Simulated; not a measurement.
Starting structure for a constructed model of the (100) surface of fcc Rh, a pseudomorphic layer of Os in the host's stacking (bottom of the slab: a bare face, its two planes held).

```yaml
crystal:
  lattice:
    - [2.70822, 0.00000, 0.00000]
    - [0.00000, 2.70822, 0.00000]
    - [0.00000, 0.00000, 28.00000]
  atoms:
    - { symbol: Rh, position: [0.50000, 0.50000, 0.28825] }
    - { symbol: Rh, position: [0.00000, 0.00000, 0.35664] }
    - { symbol: Rh, position: [0.50000, 0.50000, 0.42503] }
    - { symbol: Rh, position: [0.00000, 0.00000, 0.49342] }
    - { symbol: Rh, position: [0.50000, 0.50000, 0.56182] }
    - { symbol: Rh, position: [0.00000, 0.00000, 0.63021] }
    - { symbol: Os, position: [0.50000, 0.50000, 0.71175] }
```

Level of theory: PBE (plane waves to 420 eV, PAW).

Set-up: 7 atoms, 11.9 Å thick at the start; mesh 14x14x1; 0.1 eV smearing; dipole correction on; 2 atoms held, the rest relaxed; symmetry of the start imposed; no spin, no spin-orbit, no U. Held atoms (counted from 1): 1, 2.

Question: Which atoms move most when this structure relaxes, how far, and what energy is gained?

Answer: the energy falls by 0.67 eV. It is one candidate, not shown to be the stable structure of the face. Moves over a fifth of the largest (Å, atoms counted from 1):

```
atom    Δx    Δy     Δz
----  ----  ----  -----
Os7   0.00  0.00  -0.40
Rh6   0.00  0.00   0.08
```

Path of the relaxation:

```tsv
step	E − E_final (eV)	largest force component (eV/Å)
1	0.665	1.994
2	0.124	1.260
3	0.052	1.079
4	0.003	0.269
5	0.003	0.159
6	0.000	0.002
7	0.000	0.002
```
